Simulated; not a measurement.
For SiC (hypothetical NiAs-type model structure, within 0.1 Å of P6₃/mmc, No. 194, 4 atoms in the hexagonal cell), PBEsol (plane waves, PAW) gives:

```
Property                    Value
------------------  -------------
volume per atom      8.34 Å³/atom
formation enthalpy  0.445 eV/atom
```

Task: What does PBE-D3(BJ) (PAW) give for the same quantities?

Result: 
- equilibrium volume per atom: 8.24 Å³/atom (decreases by 1.2 %)
- formation enthalpy: 0.433 eV/atom (falls by 0.012 eV/atom)

Changes are worked out from the printed values.

Unless a cell is named, each level is at its own relaxed cell (PBEsol 8.34, PBE-D3(BJ) 8.24 Å³/atom).

The program's density-functional and Hartree–Fock values are scalar-relativistic unless marked +SOC, with PAW data made under PBE.

A model structure was made by putting elements into a prototype or built by hand; it is no filed structure, need not be a known phase, and can be a saddle point held by its symmetry.
